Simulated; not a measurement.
Migration of interstitial O in corundum in several charge states. These are PBE, PAW (plane waves to 420 eV) values and carry that method's errors.

Barriers are those of the lowest checked hop between equivalent sites, from the lowest site run (climbing-image NEB, static, fixed cells, no finite-size terms; on the finer meshes named, energies are single points at the band's geometries). One hop need not carry long-range diffusion, and untried routes could be lower. Saddle orders were checked for a part of the study's bands only and are not shown. Charge states are imposed. The two states were run in cells of different size, so part of the difference between their barriers may come from the cell and not the charge.

```csv
State,Route,Hop (Å),Cell and k-point mesh
charge -2,O moves farthest,1.09,"120 sites, 2×2×2 shifted along c"
charge 0,O moves farthest,1.42,"270 sites, 2×2×2 shifted along c"
```

Task: How does the barrier change with the charge state?

Result: charge -2: 0.51 eV; charge 0: 0.77 eV. At the saddle the moving atom has neighbours (-2) Al at 1.79, Al at 1.82, Al at 1.92; O at 2.11, O at 2.20, O at 2.30 Å; (0) 2 Al at 1.79; 2 O at 1.76 Å.
